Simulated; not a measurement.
# A computed series for Ge: alloy series

Base system: Ge in the diamond structure (space group Fd-3m, No. 227).

```yaml
crystal:
  lattice:
    - [0.00000, 2.83808, 2.83808]
    - [2.83808, 0.00000, 2.83808]
    - [2.83808, 2.83808, 0.00000]
  atoms:
    - { symbol: Ge, position: [0.50000, 0.50000, 0.50000] }
    - { symbol: Ge, position: [0.75000, 0.75000, 0.75000] }
```

The other end (x = 1) is Zn in the diamond structure (space group Fd-3m, No. 227; a hypothetical phase, not in the database extracts checked): 22.61 Å³/atom, gap zero; this end may not be an ambient phase.

Zn replaces a fraction x of Ge; each row is one arrangement (x, atoms in the cell, starting space group or random), fully relaxed.

Computed with PBEsol, PAW, 420 eV (no spin-orbit coupling).

Notes on the quantities. mixing energy: to 0.01 eV only: unlike meshes or grids; against Zn in the hypothetical diamond structure, not its stable hcp phase, so a negative value doesn't show that a compound is stable.

```csv
variant,shortest interatomic distance,mixing energy,density
base,2.458 Å,–,5.28 g/cm³
"x(Zn) = 0.375, 8 atoms, C2",2.472 Å,-0.06 eV/atom,6.10 g/cm³
"x(Zn) = 0.375, 8 atoms, P-4m2",2.457 Å,+0.02 eV/atom,5.77 g/cm³
"x(Zn) = 0.667, 6 atoms, P-3m1",2.475 Å,-0.26 eV/atom,6.66 g/cm³
"x(Zn) = 0.75, 8 atoms, Cmcm",(withheld),(withheld),7.00 g/cm³
```

Estimate the withheld entries. The x(Zn) = 0.75 cell has relaxed out of the diamond network into a dense metallic structure with many more neighbours per atom, so its shortest distance doesn't follow the rows above.


- x(Zn) = 0.75, 8 atoms, Cmcm, shortest interatomic distance: 2.620 Å
- x(Zn) = 0.75, 8 atoms, Cmcm, mixing energy: -0.28 eV/atom

These are small ordered cells, not random alloys; other orderings at the same x differ. No phonon test of stability was made. All final runs are without spin polarisation. Under x(Zn) = 0.375, 8 atoms, C2, x(Zn) = 0.375, 8 atoms, P-4m2 and x(Zn) = 0.667, 6 atoms, P-3m1 and more the cell changed shape so far that it is another structure. The zero or small gap of Ge can change with the level of theory.
